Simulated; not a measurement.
Band offsets of AlAs less Ge at a (110) junction, both in the zinc blende type on the lattice of Ge, plain interfaces, from a 5/5 superlattice relaxed at PBE. Every level ran on that geometry; hybrids on coarser meshes.

Levels used, each named beside its values: PBE (plane waves to 420 eV, PAW); HSE06 (plane waves to 420 eV, PAW); HSE06 with spin-orbit coupling (plane waves to 420 eV, PAW). Geometries and values that name no level are of the first. Values not marked SOC have no spin–orbit coupling; PBE gaps are too small against experiment. Its k-point mesh 8×6×2, Fermi–Dirac width 0.01 eV. HSE06 ran on meshes of its own (5×4×5, 4×3×1, 4×3×4); its edges and gaps are taken over the mesh and over extra points off it, mostly where PBE has its edges.

```
level      valence offset (eV)  conduction offset (eV)  alignment
---------  -------------------  ----------------------  ---------
HSE06                    -1.14                   +0.70          –
HSE06+SOC                -1.15                   +0.68     type I
```

Task: Why is there no PBE row?

Result: PBE closes the gap, or all but closes it, in a layer or in the superlattice, so band counts don't tell its edges and its line-up can't be trusted.
